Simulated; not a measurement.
A periodic model of amorphous Si₇₂:

```yaml
crystal:
  lattice:
    - [11.46188, 0.05058, 0.12996]
    - [0.05058, 11.55365, 0.00883]
    - [0.12996, 0.00883, 11.18653]
  atoms:
    - { symbol: Si, position: [0.96526, 0.82990, 0.24038] }
    - { symbol: Si, position: [0.95763, 0.18325, 0.13424] }
    - { symbol: Si, position: [0.47325, 0.15204, 0.56460] }
    - { symbol: Si, position: [0.78209, 0.28686, 0.46273] }
    - { symbol: Si, position: [0.40434, 0.87141, 0.66964] }
    - { symbol: Si, position: [0.88696, 0.33519, 0.28116] }
    - { symbol: Si, position: [0.13780, 0.73386, 0.98255] }
    - { symbol: Si, position: [0.77224, 0.81959, 0.70909] }
    - { symbol: Si, position: [0.45154, 0.09852, 0.08978] }
    - { symbol: Si, position: [0.70463, 0.45363, 0.56212] }
    - { symbol: Si, position: [0.21856, 0.25243, 0.54086] }
    - { symbol: Si, position: [0.01156, 0.96086, 0.49735] }
    - { symbol: Si, position: [0.25345, 0.74005, 0.62734] }
    - { symbol: Si, position: [0.23730, 0.46128, 0.58960] }
    - { symbol: Si, position: [0.38877, 0.06012, 0.73549] }
    - { symbol: Si, position: [0.84511, 0.99839, 0.77738] }
    - { symbol: Si, position: [0.39802, 0.32660, 0.85599] }
    - { symbol: Si, position: [0.99249, 0.55743, 0.79215] }
    - { symbol: Si, position: [0.04914, 0.39666, 0.53453] }
    - { symbol: Si, position: [0.80250, 0.52466, 0.25149] }
    - { symbol: Si, position: [0.11051, 0.51689, 0.14378] }
    - { symbol: Si, position: [0.40544, 0.34079, 0.63887] }
    - { symbol: Si, position: [0.84139, 0.91243, 0.39009] }
    - { symbol: Si, position: [0.79518, 0.59844, 0.05647] }
    - { symbol: Si, position: [0.24101, 0.90956, 0.07360] }
    - { symbol: Si, position: [0.70713, 0.79237, 0.04901] }
    - { symbol: Si, position: [0.95399, 0.75327, 0.76431] }
    - { symbol: Si, position: [0.68261, 0.00693, 0.29380] }
    - { symbol: Si, position: [0.16355, 0.03062, 0.37126] }
    - { symbol: Si, position: [0.19906, 0.24886, 0.90316] }
    - { symbol: Si, position: [0.27069, 0.68576, 0.32266] }
    - { symbol: Si, position: [0.33857, 0.12503, 0.41150] }
    - { symbol: Si, position: [0.98196, 0.62684, 0.26397] }
    - { symbol: Si, position: [0.92738, 0.97564, 0.09059] }
    - { symbol: Si, position: [0.44011, 0.42310, 0.31452] }
    - { symbol: Si, position: [0.46990, 0.55712, 0.15318] }
    - { symbol: Si, position: [0.64378, 0.75118, 0.85643] }
    - { symbol: Si, position: [0.79566, 0.46498, 0.75429] }
    - { symbol: Si, position: [0.13542, 0.18094, 0.23069] }
    - { symbol: Si, position: [0.78608, 0.60190, 0.45092] }
    - { symbol: Si, position: [0.62283, 0.17012, 0.40659] }
    - { symbol: Si, position: [0.99471, 0.90883, 0.90007] }
    - { symbol: Si, position: [0.91696, 0.25354, 0.61820] }
    - { symbol: Si, position: [0.49699, 0.91559, 0.31319] }
    - { symbol: Si, position: [0.50330, 0.14914, 0.88881] }
    - { symbol: Si, position: [0.99485, 0.30001, 0.96003] }
    - { symbol: Si, position: [0.16686, 0.85847, 0.26674] }
    - { symbol: Si, position: [0.97386, 0.50328, 0.99346] }
    - { symbol: Si, position: [0.27822, 0.62583, 0.11753] }
    - { symbol: Si, position: [0.24777, 0.48808, 0.37973] }
    - { symbol: Si, position: [0.54421, 0.75410, 0.17541] }
    - { symbol: Si, position: [0.19354, 0.14063, 0.72403] }
    - { symbol: Si, position: [0.52548, 0.82624, 0.49953] }
    - { symbol: Si, position: [0.20360, 0.58525, 0.75793] }
    - { symbol: Si, position: [0.00278, 0.07649, 0.66398] }
    - { symbol: Si, position: [0.67262, 0.55384, 0.89414] }
    - { symbol: Si, position: [0.71603, 0.12110, 0.89304] }
    - { symbol: Si, position: [0.20218, 0.89807, 0.85995] }
    - { symbol: Si, position: [0.34343, 0.63490, 0.90246] }
    - { symbol: Si, position: [0.40237, 0.66591, 0.48603] }
    - { symbol: Si, position: [0.50077, 0.47892, 0.51150] }
    - { symbol: Si, position: [0.48370, 0.49008, 0.94980] }
    - { symbol: Si, position: [0.05870, 0.77429, 0.57584] }
    - { symbol: Si, position: [0.84215, 0.27760, 0.81940] }
    - { symbol: Si, position: [0.24725, 0.12014, 0.06250] }
    - { symbol: Si, position: [0.72611, 0.78784, 0.51036] }
    - { symbol: Si, position: [0.46734, 0.21904, 0.27216] }
    - { symbol: Si, position: [0.72643, 0.99856, 0.07935] }
    - { symbol: Si, position: [0.99080, 0.60185, 0.47602] }
    - { symbol: Si, position: [0.44327, 0.89018, 0.05499] }
    - { symbol: Si, position: [0.09746, 0.36946, 0.30158] }
    - { symbol: Si, position: [0.44816, 0.80505, 0.85983] }
```

The numbers are results of PBE, scalar-relativistic without spin-orbit coupling (plane waves to 420 eV, PAW), not measurements. Neutral PBE cell, which sets pressure and energy: sampling: a 2×2×2 Γ-centred mesh; Fermi-Dirac width 0.05 eV; no spin polarisation.

A CHGNet melt-quench gave the starting glass, which DFT then relaxed. The hot cell was widened where its pressure rose too high, then brought back towards the set density. It is the lowest in DFT energy of 2 quenches. It is a model cell: composition and starting density were chosen by hand, and all elements were melted together. No dispersion term was used. A short ab initio anneal came between quench and relaxation. Its density started from a set value of 2.27 and ended at 2.27 g/cm³. The quench (nominally 230 K/ps over its main leg) was far faster than any real one, so the model tends to hold more defects than a real film. Values belong to this one cell and scatter from quench to quench. The volume was held where the preparation left it and the shape relaxed.

Problem. Give the pressure, the energy against reference phases and the spacing of the highest filled and lowest empty levels.

Solution. 
| Item | Result |
|---|---|
| Pressure on a 2×2×2 Γ-centred mesh | -0.35 GPa |
| Largest force and stress component on that mesh (the relaxation ran on one k-point at (1/4, 1/4, 1/4)) | 0.19 eV/Å and 0.4 GPa |
| Energy relative to silicon (lowest mix at this level among the phases computed, not always the ambient ones) | 0.309 eV/atom |
| Gap on a 2×2×2 Γ-centred mesh (PBE) | within the smearing (under twice its width) |

Problem. At PBE and the zone centre, how localised are the states just below and above the Fermi level (participation number: the atoms over which a state spreads)?

Solution. The highest filled state is spread over 32.8 atoms' worth, largest on Si44, with weights by element (charge in smoothed Voronoi cells) Si 1.00. The lowest empty state is spread over 44.7 atoms' worth, largest on Si58, with weights by element (charge in smoothed Voronoi cells) Si 1.00.

On the 2×2×2 mesh the spacing is about 0.1 eV, small enough for the smearing to fill the levels next to the Fermi energy partly. So small a spacing in one fast-quenched cell at PBE doesn't show the material to be a metal.

Bonds are counted up to Si-Si 2.72 Å.

A PBE run started with 1 μB on atoms that lack a bond or may hold spare charge lost its moments; other starts weren't tried.
